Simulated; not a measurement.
**Quick settings and what they miss: Ti3Nb (Amm2, 4 atoms in the cell)**

Self-consistent single point.

```xyz
4
Lattice="9.0569 0.0000 0.0000 0.0000 1.6078 2.4130 0.0000 -1.6078 2.4130" Properties=species:S:1:pos:R:3 pbc="T T T"
Ti     0.0000     0.0000     0.8816
Ti     2.2502     0.0000     3.8191
Ti     6.8067     0.0000     3.8191
Nb     4.5285     0.0000     1.1324
```

Method: PBEsol, PAW files made with PBE (plane waves).

Base settings: basis.ecutwfc = 420 eV; kpoints.mp_grid.grid = 3 10 10; kpoints.mp_grid.shift = 0.5 0.5 0.5; hamiltonian.xc = pbesol; hamiltonian.pseudopotentials = {kind: paw} (the program's default PAW files); scf.occupations.method = fermi_dirac; scf.occupations.width = 0.1 eV.

Tight run (finer mesh or higher cutoff; not a proven limit): basis.ecutwfc: 420 eV → 590 eV; kpoints.mp_grid.grid: 3 10 10 → 5 14 14; scf.convergence.dr2_threshold: default (1e-07 eV) → 1e-09 eV. It gave Fermi level (on the code's own zero) 14.15 eV; pressure -4.96 GPa; largest force (vector length) 0.123 eV/Å.

Quick runs, as changes from the base:
- A: the base itself
- B: basis.ecutwfc: 420 eV → 210 eV; kpoints.mp_grid.grid: 3 10 10 → 8 8 8
- C: basis.ecutwfc: 420 eV → 210 eV; kpoints.mp_grid.grid: 3 10 10 → 2 2 2; hamiltonian.xc: pbesol → lda; scf.occupations.method: fermi_dirac → gaussian; scf.occupations.width: 0.1 eV → 0.272 eV [LDA (PW92)]
- D: kpoints.mp_grid.grid: 3 10 10 → 4 4 4; hamiltonian.xc: pbesol → lda [LDA (PW92)]
- E: basis.ecutwfc: 420 eV → 335 eV; kpoints.mp_grid.grid: 3 10 10 → 2 2 2
- F: basis.ecutwfc: 420 eV → 335 eV; kpoints.mp_grid.grid: 3 10 10 → 6 6 6; scf.occupations.width: 0.1 eV → 0.5 eV

Energies are extrapolated to zero smearing width, which holds to low order in the width alone.

Dashes: energy of C, D, another energy zero.

† marks runs with another functional, U, potentials or spin treatment: their distance from the tight run is not a convergence error alone.

The count of work is k-points × plane waves × bands × iterations; it is no time. 

Pressures in the table are the program's without its Pulay estimate, at a fixed set of plane waves; the tight run's value above holds the estimate.

The starting cell comes from a database of computed structures (which also holds hypothetical and non-ambient phases and stackings), without a prior relaxation at this level. Its lattice was rescaled by a random factor within 2.5 % of one. Spin polarisation is off. In the base run, with a pressure of about -5 GPa the cell is away from its equilibrium volume at this level.

| run | energy less tight (meV/atom) | pressure less tight (GPa) | largest miss in a force vector (eV/Å) | count of work / tight |
|---|---|---|---|---|
| A | 1.2 | 0.01 | 0.002 | 0.17 |
| B | 2001.8 | -92.23 | 0.217 | 0.085 |
| C† | – | -87.46 | 0.845 | 0.0024 |
| D† | – | -4.07 | 0.159 | 0.034 |
| E | 470.6 | 9.12 | 0.667 | 0.0045 |
| F | -24.5 | 4.65 | 0.317 | 0.092 |

Among the runs at the tight run's level, the energy misses run from 1.2 to 2001.8 meV/atom.

Keys are those of the program.
